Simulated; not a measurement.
Take MgSe in the rock salt structure (space group Fm-3m, No. 225; a = 5.450 Å) as the base. Axes: x, y, z lie along the cube axes.

Computed with PBEsol (PAW; 420 eV plane waves; no SOC).

Strains are applied to the cell and any free atomic positions relax; under biaxial strain the out-of-plane vector relaxes too.

One change was made to it. Results:

The band gap decreases by 0.305 eV, from 1.78 eV to 1.47 eV; the energy rises by 10 meV/atom.

Task: Which of these changes matches the shifts?
A. biaxial strain −0.42 %, plane normal [111], relaxed out of plane
B. biaxial strain +0.42 %, plane normal [111], relaxed out of plane
C. biaxial strain +2.50 %, plane normal [111], relaxed out of plane
D. biaxial strain −2.50 %, plane normal [111], relaxed out of plane
E. biaxial strain +2.08 %, plane normal [111], relaxed out of plane

Result: C, biaxial strain +2.50 %, plane normal [111], relaxed out of plane. For comparison, the band gap in the other runs: biaxial strain +0.42 %, plane normal [111], relaxed out of plane gives 1.72 eV; biaxial strain −2.50 %, plane normal [111], relaxed out of plane gives 1.67 eV; biaxial strain +2.08 %, plane normal [111], relaxed out of plane gives 1.52 eV; biaxial strain −0.42 %, plane normal [111], relaxed out of plane gives 1.76 eV.

No phonon test of stability was made.
